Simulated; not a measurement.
Effect of biaxial strain −1.50 %, plane normal [001], relaxed out of plane on ZnSiP2

Take ZnSiP$_{2}$ in the chalcopyrite structure (space group I-42d, No. 122; a = 5.419 Å, c = 10.540 Å) as the base. Axes: x, y, z lie along a, b, c of the conventional cell.

One thing is altered: biaxial strain −1.50 %, plane normal [001], relaxed out of plane (Cartesian); in-plane vectors clamped, the third vector and the atoms free.

The values are results of PBE/PAW, spin-orbit coupling left out, not measurements. Settings: 9×9×9 k-points, 0.05 eV Fermi–Dirac smearing.

| quantity | base | changed | shift |
|---|---|---|---|
| volume per atom | 19.34 Å³ | 19.02 Å³ | -0.32 Å³ |
| space group | I-42d (No. 122) | I-42d (No. 122) | – |
| energy relative to the base (free energy F) | 0 meV/atom | +3.8 meV/atom | +3.8 meV/atom |
| pressure (mean of the normal stresses, compression positive) | 0.00 GPa | 1.43 GPa | +1.43 GPa |
| band gap | 1.36 eV | 1.42 eV | +0.06 eV |
| gap character | direct at Γ | indirect, Γ → M–S (33 % along) | – |
| smallest direct gap | 1.36 eV | 1.52 eV | +0.16 eV |
| width of the top valence band | 1.19 eV | 1.12 eV | -0.07 eV |
| valence-band top at Γ (three highest levels, from the VBM) | 0.00, -0.13, -0.13 eV | 0.00, 0.00, -0.01 eV | – |
| out-of-plane strain | – | +1.36 % | – |
| ratio −ε⊥/ε∥ | – | 0.90 | – |

Final structure (turned so that z lies along the plane normal):

```
ZnSiP2
1.0
    5.33725     0.00000     0.00000
    0.00000     5.33725     0.00000
    2.66863    -2.66863     5.34131
Zn Si P
2 2 4
Direct
  0.00000   0.00000   0.00000
  0.25000   0.25000   0.50000
  0.50000   0.50000   0.00000
  0.75000   0.75000   0.50000
  0.62500   0.39113   0.25000
  0.39113   0.12500   0.75000
  0.12500   0.85887   0.25000
  0.85887   0.62500   0.75000
```

No phonon test of stability was made.
